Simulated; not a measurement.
# Worked sum: energy of one form of BN over another

This concerns the energy of one form of BN over another. The value is E(A) − E(B), in meV per atom.

A: BN (rock salt, Fm-3m), 2 atoms in the cell; this is a structure built by hand that this text hasn't matched to a measured one.
```
CELL_PARAMETERS angstrom
      0.00000     1.75149     1.75149
      1.75149     0.00000     1.75149
      1.75149     1.75149     0.00000
ATOMIC_POSITIONS crystal
  B  0.00000 0.00000 0.00000
  N  0.50000 0.50000 0.50000
```

B: BN (wurtzite, P6₃mc), 4 atoms in the cell. Conventional cell: a = b = 2.554 Å, c = 4.224 Å, α = β = 90.00°, γ = 120.00°.

Method: PAW, neutral cells at 0 K with nuclei at rest, on structures from PBE. The program runs with its PAW set soft_1. A dispersion term (D3(BJ), or D4 for r2SCAN) was computed beside these levels and is taken off wherever the name lacks it. No phonons were computed, so the higher form may be unstable once its symmetry is let go.

Total energies of the cells in eV, at zero smearing width. They compare only within one column; the weights balance every element.

```tsv
cell	atoms	weight	PBE
A: BN (rock salt)	2	+2	-538.77550
B: BN (wurtzite)	4	−1	-1084.49141
```

PBE: 2 × (-538.77550) − (-1084.49141) = 6.940 eV; dividing by 4 atoms gives 1735 meV/atom.

What follows from the PBE value: Against the thermal energy at 300 K, k_BT = 25.9 meV, the difference of 1735.1 meV per atom is 67 k_BT. To turn the order at 1000 K, where k_BT = 86.2 meV, the higher one would need 20 k_B per atom more entropy.
